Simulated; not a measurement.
TiC: element substitutions

Start from TiC in the rock salt structure (space group Fm-3m, No. 225; a = 4.333 Å).

Each row replaces one element on all its sites; cell and atoms are relaxed.

Method: Kohn–Sham DFT with the PBE functional, run with PAW and 420 eV plane waves, no spin-orbit coupling, earlier PAW set.

Candidates:
(a) C → Sn
(b) C → Mo
(c) C → Os

Base values:

```
Quantity               Value
-------------------  -------
Lattice parameter a  4.333 Å
```

Question: Order them by lattice parameter a, lowest first.

Answer: (c) C → Os (5.123 Å), (b) C → Mo (5.190 Å), (a) C → Sn (5.601 Å)

No phonon test of stability was made. As relaxed here, TiSn, TiMo and TiOs are hypothetical phases, not in the database extracts checked. The final runs are not spin-polarised.
